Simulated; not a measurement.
Adsorption energy and surface dipole of H on the 1x1 (10-10) surface of wurtzite GaN (cut with top plane Ga + N), one in a 2x1 cell, started at the site 'top N', worked from the runs' numbers; total energies count from the potentials' own zero.

Method: RPBE, at the PBE geometry (plane waves to 420 eV, PAW).

Set-up: 33 atoms, 9.3 Å thick at the start under the adsorbate (thin: gaps and levels are the slab's own); mesh 3x4x1; 0.01 eV smearing; dipole correction on; single point; on the structure that PBE left under its start's symmetry; spin-polarised, ending with about 0.9 μB a cell, a value that depends on the mesh; orders that need a larger cell were not tried, no spin-orbit, no U, no dispersion correction. The slab shows no gap on its mesh. At the end it is bonded to N. In PBE it is, or lies within 0.03 eV of, the lowest of the starts that converged; the order may differ at this level.

```csv
quantity,value
slab with the adsorbate,-66809.853 eV
"clean slab, same cell and mesh",-66793.280 eV
"reference, ½ H2(g)",-16.036 eV
area of the cell,33.75 Å²
change of the step from the bottom to the top vacuum level,-0.311 eV
```

Task: What is the adsorption energy against this reference?

Result: E(slab + adsorbate) − E(slab) − E(reference) = -0.54 eV, so in this state the adsorbate is more stable than in the reference, at a coverage of 2.96 a nm².

Task: What dipole does adsorption add to the slab along the outward normal (Helmholtz relation, ε₀ = 0.005526 e/(V·Å))?

Result: p = −ε₀·A·ΔV = 0.058 e·Å = 0.28 D; its positive end points to the vacuum, which lowers the vacuum level.
